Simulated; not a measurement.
Base system: SiC in the wurtzite structure (space group P6_3mc, No. 186).

```xyz
4
Lattice="3.0753 0.0000 0.0000 -1.5377 2.6633 0.0000 0.0000 0.0000 5.0482" Properties=species:S:1:pos:R:3 pbc="T T T"
Si     1.5377     0.8878     0.0025
Si     0.0000     1.7755     2.5266
C      1.5377     0.8878     3.1536
C      0.0000     1.7755     0.6295
```

Cartesian axes are those of the cell as printed.

Calculations: plane-wave PAW DFT at the r2SCAN level (unnamed code 500 eV), no spin-orbit coupling.

Base values:

Band gap: 2.65 eV
Shortest interatomic distance: 1.883 Å

Now apply this change: a free-standing slab of 4 layers (16 atoms, 4 a layer) is cut normal to the y axis, with 15 Å of vacuum and the in-plane cell held at bulk. Each layer is a pair of atomic planes, with one Si and one C per plane; d12 is the distance between the mean heights of the two outermost planes, which lie within one layer.

**Question.** How does this affect the change of the spacing d12 from its bulk value of 0.888 Å, band gap, excess energy per area of both faces and shortest interatomic distance?

**Answer.** The change of the spacing d12 from its bulk value of 0.888 Å comes out as -25.3 %; the band gap shrinks by 0.98 eV (2.65 eV → 1.67 eV); the excess energy per area of both faces (slab less bulk energy over the cell's area: twice a surface energy) amounts to 5.20 J/m²; the shortest interatomic distance decreases by 0.157 Å to 1.726 Å.

Slab and bulk use different k-meshes, which limits the precision of the excess energy. Stability against distortions was not tested.
